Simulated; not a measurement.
(Zn,Cd)Se: CdZn$_{3}$Se$_{4}$

A 32-atom cell of (Zn,Cd)Se started in the zinc blende structure, site fractions Zn 0.750, Cd 0.250, short-range order -0.06 among the nearest mixed sites (0 is random, a negative value favours unlike neighbours), space group Cm at the end.

The mixing enthalpy is taken against the end members in the zinc blende type (which need not be the stable form of CdSe), relaxed in the same cell and mesh.

Computed with PBE (plane waves to 420 eV, PAW). Spin–orbit coupling is left out; PBE gaps are too small against experiment. Its k-point mesh 3×3×3, Fermi–Dirac width 0.01 eV.

| Item | Result |
|---|---|
| volume per atom | 24.97 Å³ |
| Se–Zn bonds | 2.494 Å on average, from 2.460 to 2.514 (48) |
| Cd–Se bonds | 2.654 Å on average, from 2.641 to 2.662 (16) |
| mixing enthalpy per site of the mixed sublattice | 19 meV |
| departure of the mean lattice parameter from Vegard's line | under 0.15 %, inside the noise of the relaxations |
| PBE gap over the mesh and listed points off it | 0.92 eV |
| gap bowing from this cell (PBE) | 0.4 eV |

```xyz
32
Lattice="-5.8496 5.8496 5.8428 5.8504 -5.8504 5.8446 5.8433 5.8442 -5.8437" Properties=species:S:1:pos:R:3 pbc="T T T"
Cd     5.7600     2.8947    -2.9281
Zn     5.8735    -0.0345     0.0045
Zn     5.9327    -2.9529     2.9182
Zn     2.8943     5.8262    -2.9206
Zn    -0.0354     0.0354    -0.0600
Zn     2.8966     2.9425    -0.0009
Cd     2.9496     0.0833     2.9156
Zn     5.8177     2.9431     2.9235
Cd     2.9596    -2.9596     5.8987
Zn     0.0282     5.8202     0.0036
Zn     0.0180     2.9490     2.9231
Zn     2.9467     5.7611     2.9173
Zn    -0.0232     0.0232     5.8938
Zn     2.9017     2.9467     5.8428
Zn    -2.9494     5.8761     2.9226
Cd    -2.9073     2.9073     5.7857
Se     1.3921    -1.3921     4.4636
Se     7.2133     1.3871     1.5618
Se     1.4707     4.3758    -1.4603
Se    -1.3712     1.3712     4.2732
Se     1.3598     1.5496     1.3627
Se     4.3766     4.3530     1.4431
Se     4.4819     1.5595     4.5063
Se    -4.4651     4.4651     4.2994
Se    -1.3933     4.4804     1.5609
Se     1.4872     7.1547     1.4827
Se     1.4684     4.3726     4.3834
Se     4.4391    -4.4391     4.2561
Se     1.4913     1.4667     7.2868
Se     4.2937     4.4844    -4.4810
Se     4.2838     1.3623    -1.3374
Se     4.5391    -1.4934     1.4836
```
